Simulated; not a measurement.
A structure of MgI2 on MgI2 (MgI2 octahedral (1T)) off equilibrium:

```
CELL_PARAMETERS angstrom
      4.13330     0.00000     0.00000
     -2.06665     3.57955     0.00000
      0.00000     0.00000    27.90000
ATOMIC_POSITIONS crystal
  I  0.66667 0.33333 0.32258
  Mg 0.00000 0.00000 0.38351
  I  0.33333 0.66667 0.44444
  I  0.00000 0.00000 0.55556
  Mg 0.33333 0.66667 0.61649
  I  0.66667 0.33333 0.67742
```

The numbers are results of PBE (plane waves to 420 eV, PAW), not measurements. Spin–orbit coupling is left out. Its k-point mesh 9×9×1, Fermi–Dirac width 0.01 eV. A dipole correction is on.

What forces act on the atoms (eV/Å, in the order given)?


```csv
atom,Fx,Fy,Fz
I1,0.000,0.000,0.009
Mg2,0.000,0.000,-0.043
I3,0.000,0.000,-0.356
I4,0.000,0.000,0.357
Mg5,0.000,0.000,0.042
I6,0.000,0.000,-0.008
```
